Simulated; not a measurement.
Take BeTe in the zinc blende structure (space group F-43m, No. 216; a = 5.664 Å) as the base. Axes: x, y, z lie along the cube axes.

Now apply this change: uniaxial strain ε_zz = −2.00 %, all other strain components held at zero; the atoms relax in the strained cell.

Level of theory: Kohn–Sham DFT with the PBE functional, run with PAW and 420 eV plane waves, scalar-relativistic without spin-orbit coupling.

**Question.** Give the band edges at the high-symmetry points of the new zone, measured from its valence-band maximum.

**Answer.** 
```tsv
point	valence edge (eV)	conduction edge (eV)
Γ	0.00	3.53
X	-2.66	1.96
P	-3.30	5.39
N	-1.12	3.01
M	-2.81	1.82
S	-2.43	2.50
S₀	-2.43	2.50
R	-3.28	4.95
G	-3.28	4.95
```

The gap is 1.82 eV, indirect, Γ → M.

With Te present, leaving out spin-orbit coupling can change the band edges. Stability against distortions was not tested. k-point labels follow each cell's own Brillouin zone.
